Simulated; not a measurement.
**KNbO3: isotropic strain +1.50 %**

The reference is KNbO3 in the cubic perovskite structure (space group Pm-3m, No. 221; a = 4.027 Å).

Modification: the cell is scaled by 1.0150 in all directions; the atoms relax in the strained cell.

Method: PBE (PAW; 420 eV plane waves; spin-orbit coupling left out), earlier PAW set. Settings: 8×8×8 k-points, 0.05 eV Fermi–Dirac smearing.

* **Volume per atom**: 13.65 Å³ (base 13.06 Å³)
* **Space group**: Pm-3m (No. 221) (base Pm-3m (No. 221))
* **Shortest interatomic distance**: 2.044 Å (base 2.013 Å)
* **Energy relative to the base (free energy F)**: +14 meV/atom
* **Pressure**: -70.9 kbar (base 0.0 kbar)
* **Band gap**: 1.44 eV (base 1.53 eV)
* **Gap character**: indirect, R → Γ (base indirect, R → Γ)
* **Smallest direct gap**: 2.10 eV (base 2.19 eV)
* **Mean gap deformation potential ΔEg/Δln V**: -2.1 eV
* **Width of the top valence band**: 1.04 eV (base 1.06 eV)

Final structure:

```
CELL_PARAMETERS angstrom
      4.08702     0.00000     0.00000
      0.00000     4.08702     0.00000
      0.00000     0.00000     4.08702
ATOMIC_POSITIONS crystal
  K  0.00000 0.00000 0.00000
  Nb 0.50000 0.50000 0.50000
  O  0.00000 0.50000 0.50000
  O  0.50000 0.50000 0.00000
  O  0.50000 0.00000 0.50000
```

No phonon test of stability was made. Many cubic perovskites are stable only at high temperature; tilts and polar distortions were not tested. This is not the structure that KNbO3 has at room temperature and ambient pressure.
